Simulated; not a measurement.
Faces of fcc Pb in 1x1 cells, as slabs relaxed from ideal cuts; for each face the lowest of the symmetric, stoichiometric cuts and spin starts that were computed. The slabs keep the symmetry of their cuts; real faces may buckle, or reconstruct in larger cells. No spin-orbit coupling, no Hubbard U. The slabs are thin: 5 atomic planes for (100) and (111), 7 for (110) and 11 for (211). Quantum size effects in thin Pb films can shift work functions by as much as the faces differ here, so the order of the faces' work functions holds for these slabs, not necessarily for thick crystals.

The numbers are results of PBE (plane waves to 420 eV, PAW), not measurements.

| face | cell area (Å²) | outermost plane spacing of the ideal cut (Å) | γ unrelaxed (J/m²) | γ relaxed (J/m²) | work function, top face (eV) |
|---|---|---|---|---|---|
| (100) | 12.69 | 2.52 | 0.37 | 0.34 | ___ |
| (110) | 17.95 | 1.78 | 0.40 | 0.34 | 3.73 |
| (111) | 10.99 | 2.91 | 0.32 | 0.29 | ___ |
| (211) | 31.09 | 1.03 | 0.36 | ___ | ___ |

Problem. What belongs in the gaps?

Solution. 
- (100), work function, top face (eV): 3.72
- (111), work function, top face (eV): 3.64
- (211), γ relaxed (J/m²): 0.32
- (211), work function, top face (eV): 3.75
